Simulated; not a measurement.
Band-edge transport in semiconductors and insulators: AlP (F-43m) under several functionals (unnamed code with spin-orbit coupling). The PBE cell:

```
CELL_PARAMETERS angstrom
      0.00000     2.75364     2.75364
      2.75364     0.00000     2.75364
      2.75364     2.75364     0.00000
ATOMIC_POSITIONS crystal
  Al 0.00000 0.00000 0.00000
  P  0.75000 0.75000 0.75000
```

```csv
Functional,cell relaxed with,volume (Å³/atom),band gap,electron conductivity mass,hole conductivity mass,"Seebeck coefficient, n-type 1e19 cm⁻³"
PBE,PBE,20.88,1.61 eV,0.35 mₑ,0.71 mₑ,-268 μV/K
PBEsol,PBEsol,20.46,1.43 eV,0.33 mₑ,0.68 mₑ,-262 μV/K
r2SCAN,r2SCAN,20.55,___,___,___,___
```

Given the cheaper levels, estimate the r2SCAN row.


- r2SCAN, band gap: 1.91 eV
- r2SCAN, electron conductivity mass: 0.34 mₑ
- r2SCAN, hole conductivity mass: 0.69 mₑ
- r2SCAN, Seebeck coefficient, n-type 1e19 cm⁻³: -264 μV/K

For the band gap, PBE gives 1.61 eV and r2SCAN 1.91 eV: PBE lies 15 % below.

Masses are for dilute carriers at 300 K, harmonic means over directions unless an axis is named. Seebeck coefficients are for the stated density at 300 K, with one relaxation time for all states and whether or not that doping can be reached.
